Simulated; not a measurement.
**One base run on a (111) slab of TePb (cut from a parent of space group no. 225; 16 atoms in the cell) and variants with one or two settings moved**

```
CELL_PARAMETERS angstrom
      9.31459     0.00000     0.00000
      4.65730     8.06667     0.00000
      0.00000     0.00000    19.58940
ATOMIC_POSITIONS crystal
  Te 0.80045 0.80045 0.35734
  Te 0.30045 0.30045 0.35734
  Te 0.80045 0.30045 0.35734
  Te 0.30045 0.80045 0.35734
  Te 0.46712 0.46712 0.54756
  Te 0.96712 0.96712 0.54756
  Te 0.46712 0.96712 0.54756
  Te 0.96712 0.46712 0.54756
  Pb 0.63378 0.63378 0.45244
  Pb 0.13378 0.13378 0.45244
  Pb 0.63378 0.13378 0.45244
  Pb 0.13378 0.63378 0.45244
  Pb 0.30045 0.30045 0.64266
  Pb 0.80045 0.80045 0.64266
  Pb 0.30045 0.80045 0.64266
  Pb 0.80045 0.30045 0.64266
```

Base run A: PBE, self-consistent single point.

Its settings: basis.ecutwfc = 30.9 Ry; kpoints.mp_grid.grid = 4 4 1; hamiltonian.xc = pbe; hamiltonian.pseudopotentials = {kind: paw} (the program's default PAW files); scf.occupations.method = cold; scf.occupations.width = 0.0037 Ry (narrowed by the program to 0.0378 eV, as in runs C, E, F and G).

The starting cell comes from a database of published, mostly measured structures (it also holds non-ambient and calculated ones), without a prior relaxation at this level. The slab is cut from that crystal, and its faces are unrelaxed. Its lattice was rescaled in the plane by a random factor within 2.5 % of one. Spin-orbit coupling is off. Spin polarisation is off, though cut faces can carry moments; a gap of a slab can lie between surface states. The two faces of this cut differ, and no dipole correction was used. In the base run, forces exceed 1 eV/Å.

ΔF is the free energy per atom less that of run A. A dash stands where there is no value to compare (another energy zero or no entropy term, no result, no spin, no clean gap, or a mesh too coarse for one). 

Run A gave: largest force (eV/Å) 1.790; gap on the mesh (eV) 0.294; k-points 4.

Runs:
- B: kpoints.mp_grid.grid: 4 4 1 → 3 3 1; width narrowed by the program to 0.0354 eV
- C: crystal.symmetry.detect: default → false; width narrowed by the program to 0.0378 eV
- D: scf.occupations.width: 0.0037 Ry → 0.0367 Ry
- E: scf.convergence.dr2_threshold: default (1e-07 eV) → 1e-06 eV; width narrowed by the program to 0.0378 eV
- F: scf.mixing.algorithm: default (the program chose MSR1) → broyden; scf.mixing.beta: default → 0.1; width narrowed by the program to 0.0378 eV
- G: scf.mixing.preconditioner: default (the program chose LDOS) → kerker_dos; width narrowed by the program to 0.0378 eV

**Question.** What does run D change against A?

**Answer.** The free energy goes up by 21.5 meV/atom and the largest force goes from 1.790 to 1.821 eV/Å.

**Question.** What does run B change against A?

**Answer.** The free energy rises by 3.1 meV/atom, the largest force goes from 1.790 to 1.840 eV/Å and the gap on the mesh goes from 0.294 to 0.277 eV.

```csv
run,ΔF (meV/atom),largest force (eV/Å),gap on the mesh (eV),k-points
A,0.00,1.790,0.294,4
B,3.1,1.840,0.277,3
C,0.00,1.790,0.294,10
D,21.5,1.821,–,4
E,0.00,1.791,0.294,4
F,0.00,1.790,0.294,4
G,0.00,1.790,0.294,4
```

Keys are those of the program.
